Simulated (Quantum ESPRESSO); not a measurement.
Output of a Quantum ESPRESSO run (abridged):

```
     Message from routine setup:
     using ibrav=0 with symmetry is DISCOURAGED, use correct ibrav instead
     G-vector sticks info
     --------------------
     sticks:   dense  smooth     PW     G-vecs:    dense   smooth      PW
     Sum        1085     869    241                68163    48857    7301

     bravais-lattice index     =            0
     lattice parameter (alat)  =       8.2552  a.u.
     unit-cell volume          =    1427.5966 (a.u.)^3
     number of atoms/cell      =           12
     number of atomic types    =            3
     number of electrons       =       112.00
     number of Kohn-Sham states=           62
     kinetic-energy cutoff     =      40.0000  Ry
     charge density cutoff     =     200.0000  Ry
     scf convergence threshold =      1.0E-10
     mixing beta               =       0.4000
     number of iterations used =            8  plain     mixing
     Exchange-correlation= SLA  PW   PSX  PSC
                           (   1   4  10   8   0   0   0)

     crystal axes: (cart. coord. in units of alat)
               a(1) = (   1.000000   0.000000   0.000000 )
               a(2) = (   0.000000   1.000000   0.000000 )
               a(3) = (   0.000000   0.000000   2.537586 )

     reciprocal axes: (cart. coord. in units 2 pi/alat)
               b(1) = (  1.000000  0.000000  0.000000 )
               b(2) = (  0.000000  1.000000  0.000000 )
               b(3) = (  0.000000  0.000000  0.394075 )

     ./sn_pbesol_v1.4.uspp.F.UPF
     Pseudo is Ultrasoft + core correction, Zval = 14.0
     Using radial grid of  891 points,  6 beta functions with:
     Q(r) pseudized with  8 coefficients,  rinner =    1.350   1.350   1.350
                                                       1.350   1.350

     ./pb_pbesol_v1.uspp.F.UPF
     Pseudo is Ultrasoft + core correction, Zval = 14.0
     Using radial grid of  899 points,  6 beta functions with:
   [... lines left out ...]
         8        F      tau(   8) = (  0.0000000  0.0000000  0.5000000  )
         9        F      tau(   9) = (  0.0000000  0.0000000  0.2014000  )
        10        F      tau(  10) = (  0.5000000  0.5000000  0.2014000  )
        11        F      tau(  11) = (  0.5000000  0.5000000  0.7986000  )
        12        F      tau(  12) = (  0.0000000  0.0000000  0.7986000  )

     number of k points=     6
                       cart. coord. in units 2pi/alat
        k(    1) = (   0.0000000   0.0000000   0.0000000), wk =   0.1111111
        k(    2) = (   0.0000000   0.0000000  -0.1970376), wk =   0.1111111
        k(    3) = (   0.0000000   0.3333333   0.0000000), wk =   0.4444444
        k(    4) = (   0.0000000   0.3333333  -0.1970376), wk =   0.4444444
        k(    5) = (   0.3333333   0.3333333   0.0000000), wk =   0.4444444
        k(    6) = (   0.3333333   0.3333333  -0.1970376), wk =   0.4444444

     Dense  grid:    68163 G-vectors     FFT dimensions: (  40,  40,  96)

     Smooth grid:    48857 G-vectors     FFT dimensions: (  36,  36,  90)

     Initial potential from superposition of free atoms

     starting charge     109.9957, renormalised to     112.0000

     negative rho (up, down):  3.271E-02 0.000E+00
     Self-consistent Calculation

     iteration #  1     ecut=    40.00 Ry     beta= 0.40
     Davidson diagonalization with overlap

---- Real-time Memory Report at c_bands before calling an iterative solver
           263 MiB given to the printing process from OS
           101 MiB allocation reported by mallinfo(arena+hblkhd)
------------------
     ethr =  1.00E-02,  avg # of iterations =  4.3

     negative rho (up, down):  2.926E-02 0.000E+00

     total energy              =   -1021.07260826 Ry
     estimated scf accuracy    <      24.36721183 Ry

     iteration #  2     ecut=    40.00 Ry     beta= 0.40
     Davidson diagonalization with overlap

---- Real-time Memory Report at c_bands before calling an iterative solver
           329 MiB given to the printing process from OS
           122 MiB allocation reported by mallinfo(arena+hblkhd)
------------------
     ethr =  1.00E-02,  avg # of iterations =  6.5

     negative rho (up, down):  3.219E-02 0.000E+00

     total energy              =   -1016.78392355 Ry
   [... lines left out ...]
     estimated scf accuracy    <       3.46949044 Ry

   [... 12 blocks of this kind left out ...]

     iteration # 16     ecut=    40.00 Ry     beta= 0.40
     Davidson diagonalization with overlap

---- Real-time Memory Report at c_bands before calling an iterative solver
           349 MiB given to the printing process from OS
           147 MiB allocation reported by mallinfo(arena+hblkhd)
------------------
     ethr =  1.70E-12,  avg # of iterations =  7.8

     negative rho (up, down):  2.881E-02 0.000E+00

     total energy              =   -1034.42989696 Ry
     estimated scf accuracy    <          4.5E-10 Ry

     iteration # 17     ecut=    40.00 Ry     beta= 0.40
     Davidson diagonalization with overlap

---- Real-time Memory Report at c_bands before calling an iterative solver
           349 MiB given to the printing process from OS
           147 MiB allocation reported by mallinfo(arena+hblkhd)
------------------
     ethr =  4.00E-13,  avg # of iterations =  2.5

     negative rho (up, down):  2.881E-02 0.000E+00
     End of self-consistent calculation

          k = 0.0000 0.0000 0.0000 (  6151 PWs)   bands (ev):

   -17.0416 -16.9851 -16.8408 -16.8369 -16.8365 -16.5702 -16.2090 -16.1558
   -14.4844 -14.4825 -14.4208 -14.4208 -14.4162 -14.4162 -14.0775 -14.0772
   -14.0140 -14.0107 -10.6694 -10.6694 -10.6488 -10.6263 -10.6237 -10.6159
   -10.6159 -10.5994 -10.5755 -10.4829  -1.8880  -1.2914  -0.0446  -0.0446
     0.0815   0.0815   0.2167   0.4511   0.7861   0.7861   1.1847   1.3852
     1.8564   1.8918   1.8918   2.0786   2.1324   2.1324   2.1662   2.1662
     2.2650   2.8556   2.8556   3.0326   3.0326   3.2160   4.1222   4.5112
     8.5077   9.2183   9.6318  10.8412  11.0790  11.0807

     occupation numbers
     1.0000   1.0000   1.0000   1.0000   1.0000   1.0000   1.0000   1.0000
     1.0000   1.0000   1.0000   1.0000   1.0000   1.0000   1.0000   1.0000
     1.0000   1.0000   1.0000   1.0000   1.0000   1.0000   1.0000   1.0000
     1.0000   1.0000   1.0000   1.0000   1.0000   1.0000   1.0000   1.0000
     1.0000   1.0000   1.0000   1.0000   1.0000   1.0000   1.0000   1.0000
     1.0000   1.0000   1.0000   1.0000   1.0000   1.0000   1.0000   1.0000
     1.0000   1.0000   1.0000   1.0000   1.0000   1.0000   1.0000   1.0000
     0.0000   0.0000   0.0000   0.0000   0.0000   0.0000

          k = 0.0000 0.0000-0.1970 (  6082 PWs)   bands (ev):

   -17.0400 -16.9874 -16.8389 -16.8384 -16.8364 -16.5702 -16.2082 -16.1565
   -14.4844 -14.4825 -14.4208 -14.4208 -14.4162 -14.4162 -14.0776 -14.0770
   -14.0147 -14.0100 -10.6694 -10.6694 -10.6488 -10.6263 -10.6237 -10.6159
   -10.6159 -10.5994 -10.5755 -10.4829  -1.8976  -1.2615  -0.0230  -0.0230
     0.0507   0.0555   0.0555   0.6154   0.7915   0.7915   1.1748   1.4199
     1.8424   1.8918   1.8918   2.1208   2.1312   2.1312   2.1685   2.1685
     2.2368   2.8518   2.8518   3.0351   3.0351   3.1601   3.9294   4.7468
     8.4793   8.9858  10.0909  10.8040  10.8041  11.1524

     occupation numbers
     1.0000   1.0000   1.0000   1.0000   1.0000   1.0000   1.0000   1.0000
     1.0000   1.0000   1.0000   1.0000   1.0000   1.0000   1.0000   1.0000
   [... lines left out ...]
     highest occupied, lowest unoccupied level (ev):     5.1824    8.4793
!    total energy              =   -1034.42989696 Ry
   [... lines left out ...]

     Forces acting on atoms (cartesian axes, Ry/au):

     atom    1 type  1   force =     0.00000000    0.00000000    0.02217519
     atom    2 type  1   force =     0.00000000    0.00000000   -0.02217519
     atom    3 type  2   force =     0.00000000    0.00000000   -0.00569702
     atom    4 type  2   force =     0.00000000    0.00000000    0.00569702
     atom    5 type  3   force =     0.00000000    0.00000000   -0.00813425
     atom    6 type  3   force =     0.00000000    0.00000000    0.00813425
     atom    7 type  3   force =     0.00000000    0.00000000    0.00000000
     atom    8 type  3   force =     0.00000000    0.00000000    0.00000000
     atom    9 type  3   force =     0.00000000    0.00000000   -0.00001678
     atom   10 type  3   force =     0.00000000    0.00000000   -0.00001678
     atom   11 type  3   force =     0.00000000    0.00000000    0.00001678
     atom   12 type  3   force =     0.00000000    0.00000000    0.00001678

     Total force =     0.034362     Total SCF correction =     0.000021

     negative rho (up, down):  2.881E-02 0.000E+00
          total   stress  (Ry/bohr**3)                   (kbar)     P=      -39.64
  -0.00027096   0.00000000   0.00000000          -39.86        0.00        0.00
   0.00000000  -0.00027096   0.00000000            0.00      -39.86        0.00
   0.00000000   0.00000000  -0.00026654            0.00        0.00      -39.21

   JOB DONE.
```

What input produced this log?

Other spellings and defaults could give the same log, and not every line can be read from it. The input that was run (DFT, PBEsol, plane waves, GBRV 1.5 ultrasoft (PBESOL) pseudopotentials):

```fortran
&control
   calculation = 'scf'
   outdir = './tmp'
   pseudo_dir = './'
   verbosity = 'high'
   tprnfor = .true.
   tstress = .true.
/
&system
   ibrav = 0
   nat = 12
   ntyp = 3
   ecutwfc = 40
   ecutrho = 200
   occupations = 'fixed'
   nbnd = 62
/
&electrons
   conv_thr = 1.0d-10
   mixing_beta = 0.4
/
ATOMIC_SPECIES
Sn   118.7100  sn_pbesol_v1.4.uspp.F.UPF
Pb   207.2000  pb_pbesol_v1.uspp.F.UPF
F     18.9984  f_pbesol_v1.4.uspp.F.UPF
ATOMIC_POSITIONS crystal
Sn    0.00000000    0.50000000    0.14284000
Sn    0.50000000    0.00000000    0.85716000
Pb    0.00000000    0.50000000    0.61892000
Pb    0.50000000    0.00000000    0.38108000
F     0.00000000    0.50000000    0.33424000
F     0.50000000    0.00000000    0.66576000
F     0.50000000    0.50000000    0.50000000
F     0.00000000    0.00000000    0.50000000
F     0.00000000    0.00000000    0.20140000
F     0.50000000    0.50000000    0.20140000
F     0.50000000    0.50000000    0.79860000
F     0.00000000    0.00000000    0.79860000
K_POINTS automatic
3 3 2  0 0 0
CELL_PARAMETERS angstrom
   4.36847000     0.00000000     0.00000000
   0.00000000     4.36847000     0.00000000
   0.00000000     0.00000000    11.08537000
```

The starting cell comes from a database of computed structures (which also holds hypothetical and non-ambient phases and stackings), without a prior relaxation at this level. Spin-orbit coupling is off. With a pressure of about -4 GPa the cell is away from its equilibrium volume at this level.
